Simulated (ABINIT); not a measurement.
## Worked example: self-consistent single point of AlAs (F-43m, 2 atoms in the cell) in ABINIT

Level of theory: PBE, norm-conserving pseudopotentials (PseudoDojo nc-sr-05 PBE standard) (plane waves; ABINIT).

The input file:

```
# AlAs, PseudoDojo nc-sr-05 PBE standard
pp_dirpath "./"
pseudos "Al.upf, As.upf"
acell 7.5554005487 7.5554005487 7.5554005487
rprim
         0.0000000000    0.7071067812    0.7071067812
         0.7071067812    0.0000000000    0.7071067812
         0.7071067812    0.7071067812    0.0000000000
natom 2
ntypat 2
znucl 13 33
typat 1 2
xred
         0.0000000000    0.0000000000    0.0000000000
         0.7500000000    0.7500000000    0.7500000000
ecut 84 Ry
ixc 11
occopt 1
nband 12
kptopt 1
ngkpt 10 10 10
nshiftk 1
shiftk 0 0 0
nstep 60
tolvrs 1.0e-12
diemac 9
prtwf 0
prtden 0
enunit 2
```

Log, with long lists cut:

```
 Symmetries : space group F-4 3 m (#216); Bravais cF (face-center cubic)

 -outvars: echo values of preprocessed input variables --------
            acell      7.5554005487E+00  7.5554005487E+00  7.5554005487E+00 Bohr
           diemac      9.00000000E+00
             ecut      4.20000000E+01 Hartree
           enunit           2
              ixc          11
         kptrlatt       10    0    0      0   10    0      0    0   10
          kptrlen      7.55540055E+01
            natom           2
            nband          12
            ngfft          48      48      48
             nkpt          47
            nstep          60
             nsym          24
           ntypat           2
            rprim      0.0000000000E+00  7.0710678120E-01  7.0710678120E-01
                       7.0710678120E-01  0.0000000000E+00  7.0710678120E-01
                       7.0710678120E-01  7.0710678120E-01  0.0000000000E+00
          spgroup         216
           tolvrs      1.00000000E-12
            typat      1  2
             xred      0.0000000000E+00  0.0000000000E+00  0.0000000000E+00
                       7.5000000000E-01  7.5000000000E-01  7.5000000000E-01
            znucl       13.00000   33.00000

== DATASET  1 ==================================================================

 Exchange-correlation functional for the present dataset will be:
  GGA: Perdew-Burke-Ernzerhof functional - ixc=11
 Citation for XC functional:
  J.P.Perdew, K.Burke, M.Ernzerhof, PRL 77, 3865 (1996)

 Real(R)+Recip(G) space primitive vectors, cartesian coordinates (Bohr,Bohr^-1):
 R(1)=  0.0000000  5.3424750  5.3424750  G(1)= -0.0935896  0.0935896  0.0935896
 R(2)=  5.3424750  0.0000000  5.3424750  G(2)=  0.0935896 -0.0935896  0.0935896
 R(3)=  5.3424750  5.3424750  0.0000000  G(3)=  0.0935896  0.0935896 -0.0935896
 Unit cell volume ucvol=  3.0497025E+02 bohr^3
 Angles (23,13,12)=  6.00000000E+01  6.00000000E+01  6.00000000E+01 degrees

 getcut: wavevector=  0.0000  0.0000  0.0000  ngfft=  48  48  48
         ecut(hartree)=     42.000   => boxcut(ratio)=   2.17768

12 -101130 2 -1 1876                          pspcod,pspxc,lmax,lloc,mmax
     nproj     2     2     2

12 -101130 2 -1 1358                          pspcod,pspxc,lmax,lloc,mmax
     nproj     2     2     2

   5.93826322E+02                                ecore*ucvol(ha*bohr**3)

_setup2: Arith. and geom. avg. npw (full set) are    3965.123    3965.101

--- !BeginCycle
solver: {iscf: 7, nstep: 60, nline: 4, wfoptalg: 0, }
tolerances: {tolvrs: 1.00E-12, }
...

     iter   Etot(hartree)      deltaE(h)  residm     vres2
 ETOT  1  -106.40839849813    -1.064E+02 1.946E+00 2.860E+02
 ETOT  2  -108.32643940608    -1.918E+00 6.118E-02 8.422E+02
 ETOT  3  -108.39777965572    -7.134E-02 1.228E-02 1.907E+02
 ETOT  4  -108.41855173762    -2.077E-02 5.709E-03 1.086E+01
 ETOT  5  -108.41972271842    -1.171E-03 2.038E-03 4.286E-01
 ETOT  6  -108.41975734388    -3.463E-05 1.554E-03 1.034E-01
 ETOT  7  -108.41976886196    -1.152E-05 6.580E-04 1.053E-04
 ETOT  8  -108.41976887482    -1.285E-08 4.208E-04 7.362E-06
 ETOT  9  -108.41976887575    -9.320E-10 4.903E-04 1.480E-07
 ETOT 10  -108.41976887576    -1.140E-11 2.620E-04 2.977E-10
 ETOT 11  -108.41976887577    -5.798E-12 2.832E-04 1.886E-11
 ETOT 12  -108.41976887576     2.714E-12 1.360E-04 4.887E-13

 At SCF step   12       vres2   =  4.89E-13 < tolvrs=  1.00E-12 =>converged.

 Cartesian components of stress tensor (hartree/bohr^3)
  sigma(1 1)= -9.65901957E-05  sigma(3 2)=  0.00000000E+00
  sigma(2 2)= -9.65901957E-05  sigma(3 1)=  0.00000000E+00
  sigma(3 3)= -9.65901957E-05  sigma(2 1)=  0.00000000E+00

 ----iterations are completed or convergence reached----

 reduced coordinates (array xred) for    2 atoms
       0.000000000000      0.000000000000      0.000000000000
       0.750000000000      0.750000000000      0.750000000000
 cartesian forces (eV/Angstrom) at end:
    1     -0.00000000000000    -0.00000000000000     0.00000000000000
    2      0.00000000000000     0.00000000000000    -0.00000000000000
 frms,max,avg= 4.9530509E-27 7.7599394E-27   0.000E+00  0.000E+00  0.000E+00 e/A
 length scales=  7.555400548700  7.555400548700  7.555400548700 bohr
              =  3.998145772140  3.998145772140  3.998145772140 angstroms
 Fermi (or HOMO) energy (hartree) =   0.13209   Average Vxc (hartree)=  -0.34230
 Eigenvalues (hartree) for nkpt=  47  k points:
 kpt#   1, nband= 12, wtk=  0.00100, kpt=  0.0000  0.0000  0.0000 (reduced coord)
  -1.13431   -1.13431   -1.13431   -1.13389   -1.13389   -0.30483    0.13209    0.13209
   0.13209    0.20830    0.29025    0.29025
 prteigrs : prtvol=0 or 1, do not print more k-points.

 Fermi (or HOMO) energy (eV) =   3.59445   Average Vxc (eV)=  -9.31438
 Eigenvalues (   eV  ) for nkpt=  47  k points:
 kpt#   1, nband= 12, wtk=  0.00100, kpt=  0.0000  0.0000  0.0000 (reduced coord)
 -30.86628  -30.86628  -30.86628  -30.85483  -30.85483   -8.29486    3.59445    3.59445
   3.59445    5.66802    7.89809    7.89809
 prteigrs : prtvol=0 or 1, do not print more k-points.

--- !EnergyTerms
comment             : Components of total free energy in Hartree
kinetic             :  7.70109520258965E+01
hartree             :  3.74169766895993E+01
xc                  : -2.48560497066215E+01
Ewald energy        : -5.35815315301609E+01
psp_core            :  1.94716144768255E+00
local_psp           : -9.45095573502456E+01
non_local_psp       : -5.18477204519133E+01
total_energy        : -1.08419768875763E+02
total_energy_eV     : -2.95025194889086E+03
band_energy         : -1.16588590058216E+01
...

-Cartesian components of stress tensor (GPa)         [Pressure=  2.8418E+00 GPa]
- sigma(1 1)= -2.84178119E+00  sigma(3 2)=  0.00000000E+00
- sigma(2 2)= -2.84178119E+00  sigma(3 1)=  0.00000000E+00
- sigma(3 3)= -2.84178119E+00  sigma(2 1)=  0.00000000E+00

 Calculation completed.
```

The run converged in 12 iterations.

The starting cell comes from a database of computed structures (which also holds hypothetical and non-ambient phases and stackings), without a prior relaxation at this level. Its lattice was rescaled by a random factor within 2.5 % of one.

Cost on one core of a shared machine: roughly 2 min.
